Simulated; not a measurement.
A stack in vacuum: 3 layers of WTe2, started at antiparallel, shifted by (2/3,1/3) (WTe2 trigonal-prismatic (1H), a metastable form; facing atoms over hollows or bridges).

Levels used, each named beside its values: PBE+D3(BJ) (plane waves to 420 eV, PAW); PBE+D3(BJ) with spin-orbit coupling (plane waves to 420 eV, PAW). Geometries and values that name no level are of the first. Values not marked SOC have no spin–orbit coupling. Its k-point mesh 9×9×1, Fermi–Dirac width 0.01 eV. A dipole correction is on.

**Question.** Predict its spacing and gap.

**Answer.** gap between facing atomic planes: 3.41, 3.41 Å
step of the vacuum level across the stack (top less bottom): 0.00 eV
PBE gap over the mesh and listed points off it: 1.10 eV, indirect (lowest direct gap 1.16 eV)
valence and conduction edges under the vacuum level of the lower face: 4.64 and 3.53 eV
PBE+SOC gap at the same geometry: 0.82 eV
